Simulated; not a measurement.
The parent structure is HgS in the zinc blende structure (space group F-43m, No. 216).

```yaml
crystal:
  lattice:
    - [0.00000, 2.93793, 2.93793]
    - [2.93793, 0.00000, 2.93793]
    - [2.93793, 2.93793, 0.00000]
  atoms:
    - { symbol: S, position: [0.75000, 0.75000, 0.75000] }
    - { symbol: Hg, position: [0.00000, 0.00000, 0.00000] }
```

All numbers come from DFT with PBEsol, PAW potentials and a 420 eV plane-wave cutoff, without spin-orbit coupling.

Before the change:

```
Quantity                   Value
-------------------  -----------
Lattice parameter a  11.104 bohr
```

One thing is altered: a hydrostatic pressure of 4.5 GPa.

Problem. Estimate the effect on the lattice parameter a.

Solution. The lattice parameter a shrinks by 0.234 bohr (11.104 bohr → 10.870 bohr).

Both cells come out without a gap at this level and were solved on a 10×10×10 k-mesh. Load acts through the strain it causes; cell and atoms are relaxed under it. Stability against distortions was not tested. Tetrahedral semiconductors of this kind turn to denser phases somewhere between about 1 and 50 GPa; those were not computed, so compressed cells here can lie past the real transition. All final runs are without spin polarisation.
